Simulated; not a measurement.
Response to strain in BeS

The reference is BeS in the zinc blende structure (space group F-43m, No. 216; a = 4.869 Å). Axes: x, y, z lie along the cube axes.

Strains are applied to the cell and any free atomic positions relax.

Computed with Kohn–Sham DFT with the r2SCAN functional, run with PAW and 500 eV plane waves, spin-orbit coupling left out.

Notes on the quantities. pressure: mean of the normal stresses, compression positive.

```tsv
change	shortest interatomic distance	band gap	pressure
base	2.108 Å	3.59 eV	0.00 GPa
uniaxial strain ε_zz = +0.50 %	2.112 Å	3.58 eV	-0.48 GPa
uniaxial strain ε_zz = +1.00 %	2.115 Å	3.57 eV	-0.96 GPa
uniaxial strain ε_zz = +1.50 %	2.119 Å	3.56 eV	-1.42 GPa
uniaxial strain ε_zz = +2.00 %	(withheld)	(withheld)	(withheld)
uniaxial strain ε_zz = +2.50 %	2.126 Å	3.53 eV	-2.31 GPa
uniaxial strain ε_zz = +3.00 %	2.129 Å	3.52 eV	-2.74 GPa
```

Q: What belongs in the blanks?

A: 
- uniaxial strain ε_zz = +2.00 %, shortest interatomic distance: 2.122 Å
- uniaxial strain ε_zz = +2.00 %, band gap: 3.54 eV
- uniaxial strain ε_zz = +2.00 %, pressure: -1.87 GPa

No phonon test of stability was made.
